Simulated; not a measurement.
Levels about the gap of amorphous Nb16O40 (56 atoms in a cell of 837 Å³, 4.22 g/cm³; zone centre alone, so wide bands show as single levels with stretches between that a denser mesh fills), at the geometry that PBE relaxed, where it gives 1.1 GPa on a denser mesh. The participation number counts the atoms over which a state spreads; weights are charges in smoothed Voronoi cells. The levels come from a single point, so bond lengths are those of that geometry. Method of the levels: PBE, scalar-relativistic without spin-orbit coupling. Sampling: the zone centre alone; Fermi-Dirac width 0.02 eV; no spin polarisation.

It comes from a melt-quench run on a machine-learned potential (CHGNet), relaxed afterwards by DFT. O atoms were pushed apart under 1.9 Å during the dynamics, to hinder bonds among them. It is the lowest in DFT energy of 2 quenches. It is a model cell: composition and starting density were chosen by hand, and all elements were melted together. No dispersion term was used. Its density started from a set value of 4.22 and ended at 4.22 g/cm³. The quench (nominally 84 K/ps over its main leg) was far faster than any real one, so the model tends to hold more defects than a real film. One small periodic cell is one sample of the glass; other quenches scatter about these values. The volume was held where the preparation left it, at a PBE pressure of 1.1 GPa. Stress components on the final sampling reach 2.1 GPa. On a 2×2×2 Γ-centred mesh force components of up to 0.17 eV/Å stay, since the relaxation ran on the zone centre alone.

```
E - E(highest filled), eV  filling  participation number        largest on  weight O  weight Nb
-------------------------  -------  --------------------  ----------------  --------  ---------
-0.41                       filled                  26.0   O, 3 neighbours      0.95       0.05
-0.34                       filled                  25.7   O, 3 neighbours      0.95       0.05
-0.28                       filled                  18.7   O, 2 neighbours      0.96       0.04
-0.25                       filled                  25.3   O, 2 neighbours      0.97       0.03
-0.20                       filled                  15.8   O, 2 neighbours      0.95       0.05
-0.04                       filled                  10.7   O, 2 neighbours      0.94       0.06
0.00                        filled                  12.3   O, 2 neighbours      0.95       0.05
2.89                         empty                  18.9  Nb, 6 neighbours      0.31       0.69
2.93                         empty                  19.2  Nb, 7 neighbours      0.30       0.70
2.97                         empty                  23.4  Nb, 7 neighbours      0.32       0.68
3.03                         empty                  19.7  Nb, 6 neighbours      0.32       0.68
3.08                         empty                   9.0  Nb, 6 neighbours      0.31       0.69
3.17                         empty                  15.8  Nb, 6 neighbours      0.34       0.66
3.19                         empty                  21.5  Nb, 7 neighbours      0.33       0.67
```

Most localised among these is the empty level at +3.08 eV, which still spreads over about 9 atoms. Its largest share is on a Nb atom, which has 6 neighbours (O 1.91 Å, O 1.92 Å, O 1.93 Å, O 2.04 Å, O 2.05 Å, O 2.17 Å).
